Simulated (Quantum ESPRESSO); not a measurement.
Quantum ESPRESSO run on the (100) slab of Mg2Sn (cut from a parent of space group no. 225; 6 atoms in the cell): self-consistent single point.

Method of the run: PBE, GBRV 1.5 ultrasoft (PBE) pseudopotentials (plane waves; Quantum ESPRESSO).

```
Mg2Sn
1.0
    4.78026     0.00000     0.00000
   -4.78026     4.78026     0.00000
    0.00000     0.00000    15.07020
Mg Sn
4 2
Direct
  0.50000   0.50000   0.33178
  0.50000   0.00000   0.33178
  0.50000   0.00000   0.55607
  0.50000   0.50000   0.55607
  0.00000   0.00000   0.66822
  0.00000   0.50000   0.44392
```

Reference input (self-consistent single point, DFT, PBE, plane waves, GBRV 1.5 ultrasoft (PBE) pseudopotentials): ecutwfc = 40 Ry; ecutrho = 200 Ry; occupations = smearing; smearing = methfessel-paxton; degauss = 0.019992 Ry; potentials = {Mg: mg_pbe_v1.4.uspp.F.UPF, Sn: sn_pbe_v1.4.uspp.F.UPF}; K_POINTS = automatic 5 5 1 0 0 0; conv_thr = 1e-10 Ry; mixing_beta = 0.4. This run's input differs from it in these lines:

```diff
@@ -15,3 +15,3 @@
     smearing = 'methfessel-paxton'
-    degauss = 0.019992
+    degauss = 0.002205
 /
@@ -36,3 +36,3 @@
 K_POINTS {automatic}
-5 5 1  0 0 0
+8 8 1  0 0 0
```

Output (repeated stretches shortened):

```
     Self-consistent Calculation

     iteration #  1     ecut=    40.00 Ry     beta= 0.40

     negative rho (up, down):  1.769E-05 0.000E+00

     total energy              =    -817.56160623 Ry
     estimated scf accuracy    <       6.37884149 Ry

     iteration #  2     ecut=    40.00 Ry     beta= 0.40

     negative rho (up, down):  6.437E-07 0.000E+00

     total energy              =    -816.59499584 Ry
     estimated scf accuracy    <      38.84363062 Ry

     iteration #  3     ecut=    40.00 Ry     beta= 0.40

     negative rho (up, down):  7.080E-08 0.000E+00

     total energy              =    -819.49759667 Ry
     estimated scf accuracy    <       0.78631218 Ry

   [... 12 blocks of this kind left out ...]

     iteration # 16     ecut=    40.00 Ry     beta= 0.40

     negative rho (up, down):  3.535E-08 0.000E+00

     total energy              =    -819.64396114 Ry
     estimated scf accuracy    <          2.3E-09 Ry

     iteration # 17     ecut=    40.00 Ry     beta= 0.40

     negative rho (up, down):  3.493E-08 0.000E+00
     End of self-consistent calculation

     the Fermi energy is     0.7604 ev

!    total energy              =    -819.64396114 Ry
     estimated scf accuracy    <          8.8E-11 Ry
     smearing contrib. (-TS)   =      -0.00007953 Ry
     internal energy E=F+TS    =    -819.64388160 Ry

     convergence has been achieved in  17 iterations

     negative rho (up, down):  3.493E-08 0.000E+00

     Forces acting on atoms (cartesian axes, Ry/au):

     atom    1 type  1   force =     0.00000000    0.00000000    0.00057785
     atom    2 type  1   force =     0.00000000    0.00000000    0.00057785
     atom    3 type  1   force =     0.00000000    0.00000000    0.00967699
     atom    4 type  1   force =     0.00000000    0.00000000    0.00967699
     atom    5 type  2   force =     0.00000000    0.00000000    0.00733674
   [... lines left out ...]
     Total force =     0.031894     Total SCF correction =     0.000068
   [... lines left out ...]

     negative rho (up, down):  3.493E-08 0.000E+00
          total   stress  (Ry/bohr**3)                   (kbar)     P=        0.10
  -0.00002059   0.00000000   0.00000000           -3.03        0.00        0.00
   0.00000000  -0.00002059   0.00000000            0.00       -3.03        0.00
   0.00000000   0.00000000   0.00004328            0.00        0.00        6.37

   JOB DONE.
```

The run converged in 17 iterations. Against the reference run the free energy goes up by 19.3 meV/atom and the largest force goes from 0.619 to 0.716 eV/Å. The full log also holds: “c_bands:  1 eigenvalues not converged”.

The starting cell comes from a database of computed structures (which also holds hypothetical and non-ambient phases and stackings), without a prior relaxation at this level. The slab is cut from that crystal, and its faces are unrelaxed. The two faces of this cut differ, and no dipole correction was used.

Cost on one core of a shared machine: roughly 5 min.
